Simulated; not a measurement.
MgTe: band gap against strain

MgTe (wurtzite, P6_3mc, 33.389 Å³/atom at rest, c along z) under a strain ε along c (axis z), the other axes held. PBEsol in a plane-wave DFT program (PAW, default set), 420 eV, 8×8×5 Γ-centred mesh, Fermi-Dirac smearing 0.05 eV; ions are relaxed within the symmetry of each cell. Gaps are the smallest over the k-mesh and a band path, without spin-orbit coupling; in all rows the valence edge lies at Γ and the conduction edge at Γ.

Here s stands for strain and Eg for gap.

| strain (%) | gap (eV) |
|---|---|
| 0.00 | 2.387 |
| 0.60 | 2.364 |
| 1.20 | 2.322 |
| 1.80 | 2.280 |
| 3.00 | ? |

Taking a straight line for Eg over the 4 complete rows: Means: s 0.90000, Eg 2.3382. About the means, the sum of products is -0.10890 and the sum of squares of s is 1.8000; the slope is their ratio. Least squares gives Eg = 2.3927 - 0.06050·s. Residuals (row less fit): -0.0057, 0.0076, 0.0019, -0.0038; standard error 0.0074 (degrees of freedom: 2). Over these rows the gap moves by -6.0 ± 0.5 eV per unit strain.

Q: Predict the withheld Eg at s = 3.00 from the fit, and compare with the calculation.

A: Eg = 2.3927 - 0.06050 × 3.0 = 2.2112 eV. The calculation gives 2.193 eV, 0.0182 eV below the prediction (9.4 % of the range of Eg in the table). The row lies outside the fitted rows, so this is an extrapolation. From the scatter of the fitted rows alone, a prediction at this place has a standard error of 0.0142 eV, so the miss is 1.3 times that.

The gap falls more slowly over the first step (0 to 0.60 %) than over the later ones, as where another band takes over at Γ. The straight line thus mixes two slopes and is too shallow for the larger strains, which is why it predicts too large a gap at 3.00 %. Spin-orbit coupling is left out, which can shift this property for MgTe. Rows are converged runs of the series near zero and its far end.
